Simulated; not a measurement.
The reference is TaN in the rock salt structure (space group Fm-3m, No. 225; relaxed with 0.1 eV smearing).

```xyz
2
Lattice="0.0000 2.1875 2.1875 2.1875 0.0000 2.1875 2.1875 2.1875 0.0000" Properties=species:S:1:pos:R:3 pbc="T T T"
N      0.0000     0.0000     0.0000
Ta     2.1875     2.1875     2.1875
```

Cartesian axes are those of the cell as printed.

Calculations: plane-wave PAW DFT at the PBEsol level (unnamed code 420 eV), without spin-orbit coupling, earlier PAW set.

Strains are applied to the cell and any free atomic positions relax; under biaxial strain the out-of-plane vector relaxes too; under stress the whole cell relaxes.

One change was made to it. Results:

The energy goes up by 108 meV/atom; the shortest interatomic distance falls by 0.0886 Å (2.187 Å → 2.099 Å).

**Question.** Which change produced these results?
(A) uniaxial stress, 5 GPa tension along z
(B) isotropic strain −0.75 %
(C) isotropic strain −2.47 %
(D) biaxial strain +1.61 %, plane normal [110], relaxed out of plane
(E) biaxial strain −4.05 %, plane normal [001], relaxed out of plane

**Answer.** E, biaxial strain −4.05 %, plane normal [001], relaxed out of plane. For comparison, the energy relative to the base in the other runs: isotropic strain −0.75 % gives +6.1 meV/atom; isotropic strain −2.47 % gives +70 meV/atom; uniaxial stress, 5 GPa tension along z gives +1.1 meV/atom; biaxial strain +1.61 %, plane normal [110], relaxed out of plane gives +8.9 meV/atom.

A biaxial case was relaxed in a doubled cell and then solved in the primitive one. Stability under load was not tested beyond the relaxation. The final runs are not spin-polarised. This is not the structure that TaN has at room temperature and ambient pressure.
